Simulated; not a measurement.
The slab is Si(100) 2x1 dimer surface, one row of 4 dimers, 5 layers, bottom layer H-capped and fixed, every top atom capped by H; cell 7.7 x 15.3 Å; two neighbouring H replaced by NH2; about 5 Å thick over the host's atoms, 24 atoms held; the lower dihydride is canted and the layers over it are shifted sideways by a few tenths of an Å, alike in all states. Calculation: PBE-D3(BJ) (plane waves to 420 eV, PAW). k mesh 2 x 1 x 1. The slab states were run without spin polarisation. No Hubbard U. Slab thickness, cell and mesh are as stated and are not converged limits. Energies are static: no zero-point or thermal part. Each state was relaxed from one prepared geometry.

One DMZ a cell is brought to Si(100)-2x1:H with two NH2. Relaxed result near the molecule:

| atom | x (Å) | y (Å) | z (Å) |
|---|---|---|---|
| H(60) | 8.824 | 12.148 | 9.003 |
| H(61) | 12.273 | 12.170 | 9.008 |
| N(62) | 5.022 | 8.139 | 9.152 |
| H(63) | 12.605 | 7.235 | 9.615 |
| H(64) | 12.556 | 8.879 | 9.844 |
| N(65) | 8.578 | 8.346 | 9.252 |
| H(66) | 8.902 | 7.591 | 9.860 |
| H(67) | 7.552 | 8.275 | 9.193 |
| Zn(a0) | 8.733 | 10.316 | 10.716 |
| C(a1) | 10.619 | 10.189 | 11.201 |
| H(a2) | 10.894 | 9.152 | 11.448 |
| H(a3) | 11.258 | 10.527 | 10.371 |
| H(a4) | 10.871 | 10.817 | 12.068 |
| C(a5) | 6.846 | 10.810 | 10.636 |
| H(a6) | 6.679 | 11.853 | 10.941 |
| H(a7) | 6.468 | 10.701 | 9.610 |
| H(a8) | 6.231 | 10.178 | 11.294 |

Question: What is the energy change on arrival against the free DMZ and the slab before, and how much of it is dispersion?

Answer: -0.59 eV (negative: bound); the D3 term gives -0.49 eV of it. Its closest contacts to the rest of the cell: H(a3)...H(64) 2.16 Å, H(a2)...H(64) 2.33 Å, H(a3)...H(61) 2.36 Å. The molecule and the site are both intact on arrival: no bond has broken, and no full covalent bond to the surface has formed. Zn does sit close to N(65), in a long, weak dative contact with its lone pair.

Here DMZ is dimethylzinc.
